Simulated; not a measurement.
Ge on the Al site (broken-bond start) in corundum: one set of geometries, relaxed with PBE, evaluated (PAW, plane waves to 420 eV, 500 eV under r2SCAN) with PBE, r2SCAN.

Details: 120-site cell; 2×2×2 Γ-centred k-points; start: the Al site; started 0.95 Å off site, one bond broken; charged states image-corrected; energies good to tenths of an eV; flagged in the runs: a host whose relaxation on this sampling wasn't shown to rest, a strain field that reaches the edge of the cell.

```
quantity                                                  PBE  r2SCAN
-------------------------------------------------------  ----  ------
host gap (eV)                                            5.85     [?]
ε(+1/0) above the VBM (eV), not thermodynamic with PBE   4.26     [?]
ε(0/−1) above the VBM (eV), not thermodynamic with PBE   3.88     [?]
neutral formation energy against fcc Al, germanium (eV)  6.16     [?]
largest moment on one atom at charge 0 (μB)              0.21     [?]
```

**Question.** Given the lower rungs, what does r2SCAN give?

**Answer.** 
- host gap (eV), r2SCAN: 6.73
- ε(+1/0) above the VBM (eV), not thermodynamic with PBE, r2SCAN: 4.84
- ε(0/−1) above the VBM (eV), not thermodynamic with PBE, r2SCAN: 4.35
- neutral formation energy against fcc Al, germanium (eV), r2SCAN: 6.67
- largest moment on one atom at charge 0 (μB), r2SCAN: 0.22

The program is an electronic-structure code.
